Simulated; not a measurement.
C as lonsdaleite (hexagonal diamond) under load (space group P6_3/mmc), PBE, rigid bands run with an electronic-structure code. Condition of this run: hydrostatic pressure of 22 GPa (compression positive) (the target of the relaxation). Band gap 3.10 eV, N_c = 1.22e19 cm⁻³ and N_v = 1.93e19 cm⁻³ at 300 K, conductivity masses along x (a = (2.46, 0.00, 0.00) Å; b = (-1.23, 2.13, 0.00) Å; c = (0.00, 0.00, 4.10) Å) of 0.462 mₑ (electrons) and 0.465 mₑ (holes). Take k_BT = 0.02585 eV.

Problem. Find the intrinsic carrier density and the intrinsic Fermi level.

Solution. n_i = √(N_c N_v) exp(−E_g/2k_BT) = 1.53e19 × exp(−59.96) = 1.4e-7 cm⁻³. The level lies (k_BT/2) ln(N_v/N_c) = 6 meV from mid-gap (positive towards the conduction band). Each 0.1 eV added to the gap lowers n_i by a factor of 6.9.

Problem. What thermal injection velocity √(2k_BT/πm) limits a ballistic channel along the direction named?

Solution. 7.92e6 cm/s for electrons and 7.89e6 cm/s for holes, a ratio of √(m_h/m_e) = 1.00, for dilute carriers.

Problem. What built-in voltage has an abrupt junction with N_A = 1e16 and N_D = 1e17 cm⁻³, all dopants ionised?

Solution. V_bi = E_g/e − (k_BT/e) ln(N_c N_v/(N_A N_D)) = 3.10 − 0.02585 × 12.37 = 2.78 V, for the computed gap.

Rigid bands with the computed gap; masses take one relaxation time for all states. Spin-orbit coupling is left out. Geometry: cell and atoms relaxed with PBEsol.
